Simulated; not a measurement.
Start from TiO2 in the rutile structure (space group P4_2/mnm, No. 136; a = 4.6434 Å, c = 2.9638 Å).

Computed with PBE (PAW, spin-orbit coupling left out).

Base values:

The pressure is 0.00 GPa.

Perturbation: the cell is scaled by 1.0240 in all directions, atoms relaxed at fixed cell from the symmetric positions, so that the rutile symmetry (P4_2/mnm) is kept and a polar distortion, to which stretched rutile TiO2 is prone in PBE, is left out.

Task: What does the calculation give for the energy relative to the base after the change?

Result: The energy goes up by 34 meV/atom.

Task: What happens to the pressure?

Result: The pressure (mean of the normal stresses, compression positive) goes from zero to -12.78 GPa.

The cells carry an imposed strain or load. No phonon test of stability was made. All final runs are without spin polarisation.
